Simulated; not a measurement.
A geometry from early in the relaxation of Cl on the 1x1 (101) surface of anatase TiO2 (cut with top plane O), one in a 1x1 cell, started at the site 'top O #2'.

Host crystal: anatase TiO2, with a band gap (PBE, scalar-relativistic without spin-orbit coupling).

```xyz
19
Lattice="3.7988 0.0000 0.0000 1.8994 5.2090 0.0000 0.0000 0.0000 28.5000" Properties=species:S:1:pos:R:3 pbc="T T T"
O      1.8994     2.2734     9.5548
Ti     1.8994     3.8696    10.4672
O      3.7988     4.3968    10.2347
O      3.7988     0.6610    10.9426
Ti     1.8994     1.0646    10.9433
O      1.8994     2.8956    11.9562
O      1.8994     0.6402    13.0347
Ti     1.8994     2.3918    13.9586
O      3.7988     2.8112    14.0001
O      1.8994     4.3244    14.4999
Ti     3.7988     4.7437    14.5414
O      1.8994     1.2863    15.4653
O      3.7988     4.2399    16.5438
Ti     1.8994     0.8619    17.5567
O      3.7988     1.2655    17.5574
O      1.8994     2.7387    18.2653
Ti     3.7988     3.2660    18.0328
O      3.7988     4.8621    18.9452
Cl     1.8994     2.7387    19.9852
```

Set-up: 19 atoms, 9.4 Å thick at the start under the adsorbate (thin: gaps and levels are the slab's own); mesh 6x4x1; 0.01 eV smearing; dipole correction on; one frame; no symmetry held; spin-polarised, no spin-orbit, no U, no dispersion correction.

Q: Which of the free atoms feel forces over three tenths of the largest in PBE run with an electronic-structure code, and what are they? Held atoms (counted from 1): 1, 2, 3, 4, 5, 6, 7.

A: 

```json
[
 {"atom": "Cl19", "Fx (eV/Å)": "0.00", "Fy": "-0.17", "Fz": "6.66"},
 {"atom": "O16", "Fx (eV/Å)": "0.00", "Fy": "0.60", "Fz": "-5.05"}
]
```
